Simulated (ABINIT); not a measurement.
## A short convergence ladder for BaPb (Cm, 4 atoms in the cell)

```
CELL_PARAMETERS angstrom
      2.70207    -6.41329     0.00000
      2.70207     6.41329     0.00000
      0.00000     0.00000     4.90936
ATOMIC_POSITIONS crystal
  Ba 0.86697 0.13303 0.76018
  Ba 0.13303 0.86697 0.25000
  Pb 0.57703 0.42297 0.75000
  Pb 0.42297 0.57703 0.25000
```

Base method: PBEsol, norm-conserving pseudopotentials (PseudoDojo nc-sr-04 PBEsol standard) (plane waves; ABINIT).

Base settings: pseudos = [Ba.upf, Pb.upf]; ecut = 31 Ha; occopt = 3; tsmear = 0.00367493 Ha; ngkpt = 3 3 3; nshiftk = 1; shiftk = 0 0 0; potentials = PseudoDojo nc-sr-04 PBEsol standard; nband = 31; kptopt = 1.

The count of work is k-points × plane waves × bands × iterations; it is no time. Core times come from one kind of shared machine, to one figure; runs under 30 s give none.

**The k-point mesh**

Only quantities that move along the ladder and can be compared are tabulated.

```csv
ngkpt,free energy less the last step's (meV/atom),pressure (GPa),largest difference of a force vector from the last step's (eV/Å),count of work / last,core time / last (rough)
1 1 1,977.64,-0.04,3.135,0.015,0.02
2 2 2,3.74,-1.68,0.528,0.11,0.1
3 3 3,2.75,-1.46,0.016,0.27,0.2
5 5 5,0.00,-1.51,0.000,1.0,1
```

Coarsest ngkpt that holds the free energy within 5 meV/atom: not settled: the last two steps still differ by 2.7 meV/atom, over half the tolerance, so the ladder does not show it.

Coarsest ngkpt that holds the pressure within 1 GPa of the last step, with all finer ones: 2 2 2, at 0.11 of the last step's count of work and about 0.1 of the last step's time; the step before is off by 1.5 GPa.

Coarsest ngkpt that holds the forces within 0.02 eV/Å: not settled: the last two steps still differ by 0.016 eV/Å, over half the tolerance, so the ladder does not show it.

On the base run: the starting cell comes from a database of computed structures (which also holds hypothetical and non-ambient phases and stackings), without a prior relaxation at this level. Its lattice was rescaled by up to half a per cent. One atom was moved a little off its site on purpose. Without a gap this mesh is coarse (it stands for a supercell whose shortest vector is 15 Å).
